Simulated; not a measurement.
F on the 1x1 (100) surface of rock-salt TiC (cut with top plane C + Ti), one in a 2x1 cell, energies for each (18.8 Å²). Energies are against ½ F2(g), without zero-point or thermal terms; each row is named by its start.

Host crystal: rock-salt TiC, a metal or without a clear band gap (PBE).

Computed with PBE (plane waves to 420 eV, PAW).

Set-up: 17 atoms, 6.6 Å thick at the start under the adsorbate (thin: gaps and levels are the slab's own); mesh 5x10x1; 0.1 eV smearing; dipole correction on; 8 atoms held, the rest relaxed; each run with such symmetry as its start has; no spin, no spin-orbit, no U, no dispersion correction.

A negative adsorption energy means that the adsorbate is more stable on the surface than in its reference. Starts that drift may end in the same place. Heights count from the host atoms within 0.3 Å of the top one.

```
starting site             E_ads (eV)  height (Å)  nearest host atom (Å)  bonded to  Δ work function (eV)  lateral drift (Å)
------------------------  ----------  ----------  ---------------------  ---------  --------------------  -----------------
top C                          -1.57        1.67                 C 1.50          C                     ?                0.0
top Ti                         -2.68        1.94                Ti 1.78         Ti                  2.71                0.0
hollow C-C-Ti-Ti               -2.26        1.68                Ti 2.14       2 Ti                  1.84                0.0
bridge C-Ti (span 2.2 Å)       -2.68        1.94                Ti 1.78         Ti                  2.71                1.1
```

Task: Fill in the missing entries.

Result: 
- top C, Δ work function (eV): 0.33
